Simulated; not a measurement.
The parent structure is AlRu in the CsCl type structure (space group Pm-3m, No. 221; a = 2.9763 Å).

Modification: Fe takes the place of Ru on all its sites; the structure is relaxed again.

Levels (PAW, earlier PAW set): PBEsol (420 eV, no spin-orbit coupling); r2SCAN (500 eV, no spin-orbit coupling).

The geometry is relaxed with PBEsol.

```
Item                                Value
--------------------------  -------------
PBEsol pressure                   0.0 GPa
PBEsol largest site moment        0.70 μB
PBEsol magnetic state       ferromagnetic
```

**Question.** How does going to r2SCAN change the pressure, largest site moment and magnetic state?

**Answer.** The pressure goes from zero to 1.1 GPa; the largest site moment rises by 0.135 μB, from 0.70 μB to 0.84 μB; the magnetic state is still ferromagnetic.

The magnetic state is the one reached from the starting moments; the real material's order can differ, and small cells can't hold many antiferromagnetic ones. Single points use the geometry relaxed with PBEsol. Their cutoffs differ, which shifts pressures a little. Whether these cells are dynamically stable was not tested. Spin-polarised in the final run: PBEsol AlFe and r2SCAN AlFe; the other runs are not.
